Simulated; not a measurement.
Subject: the formation energy of InSb (NiAs type, P6₃/mmc) from the elements. Reaction: Sb (R-3m) + In (I4/mmm) → InSb (NiAs type). A negative value means that the right-hand side lies lower. The value is per atom of the solid.

InSb (NiAs type, P6₃/mmc), 4 atoms in the cell; this is a structure built by hand that this text hasn't matched to a measured one, k-point mesh 12×12×6 on the run's own vectors.
```yaml
crystal:
  lattice:
    - [4.16609, 0.00000, 0.00000]
    - [-2.08305, 3.60794, 0.00000]
    - [0.00000, 0.00000, 7.44503]
  atoms:
    - { symbol: In, position: [0.00000, 0.00000, 0.00000] }
    - { symbol: In, position: [0.00000, 0.00000, 0.50000] }
    - { symbol: Sb, position: [0.33333, 0.66667, 0.25000] }
    - { symbol: Sb, position: [0.66667, 0.33333, 0.75000] }
```

Sb (R-3m), 2 atoms in the cell, k-point mesh 10×10×10 on the run's own vectors. Conventional cell: a = 4.3241 Å, b = 4.3241 Å, c = 11.0498 Å, α = 90.00°, β = 90.00°, γ = 120.00°.

In (I4/mmm), 1 atom in the cell, k-point mesh 24×24×24 on the run's own vectors. Conventional cell: a = 3.374 Å, b = 3.374 Å, c = 4.582 Å, α = 90.00°, β = 90.00°, γ = 90.00°.

Computed with an electronic-structure code (plane waves, PAW), the program's default PAW set, cutoff 420 eV, 500 eV for r2SCAN. The structures are at rest with PBE+D3(BJ); other levels are single points on them. Neutral cells; Fermi-Dirac smearing of at most 0.10 eV in the solids, energies taken to zero width. The lattices are those relaxed with PBE+D3(BJ), so at other levels the solids can be strained, which adds to the spread. A dispersion term (D3(BJ), or D4 for r2SCAN) was computed beside these levels and is taken off wherever the name lacks it. Static lattices, no vibrational contributions. The runs are scalar-relativistic, without spin-orbit coupling.

### Question
Predict the value from r2SCAN+D4.

### Answer
-0.02 eV/atom, for Sb (R-3m) + In (I4/mmm) → InSb (NiAs type).

### Question
How does the value move with the functional?

### Answer
```csv
Level,value (eV/atom),less r2SCAN+D4
PBE,0.04,0.06
r2SCAN,-0.02,0.00
```

The levels shown span 0.06 eV/atom, from r2SCAN (-0.02) to PBE (0.04).

The program is an electronic-structure code.
